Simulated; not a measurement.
A stack in vacuum: Ni-slab (2×2) on Ru-slab (√3×√3), started at antiparallel, shifted by (2/3,1/3) (layers strained to one cell; started ferromagnetic); the local minimum reached from a spacing of 2.3 Å, and another start can end elsewhere.

The numbers are results of PBE+D3(BJ) (plane waves to 420 eV, PAW), not measurements. Scalar-relativistic, without spin–orbit coupling. Its k-point mesh 9×9×1, Fermi–Dirac width 0.05 eV. A dipole correction is on.

**Question.** Predict its spacing and binding.

**Answer.** 
| Quantity | Value |
|---|---|
| gap between facing atomic planes | 2.14 Å |
| step of the vacuum level across the stack (top less bottom) | +0.22 eV |
| in-plane strain of Ni-slab against the same thin slab relaxed alone | -5.1 % |
| interaction energy of the frozen layers | -333.6 meV/Å² |
| interaction energy without the D3 term at this geometry | -226.6 meV/Å² |
| work functions of the lower and upper faces | 5.05 and 5.27 eV |
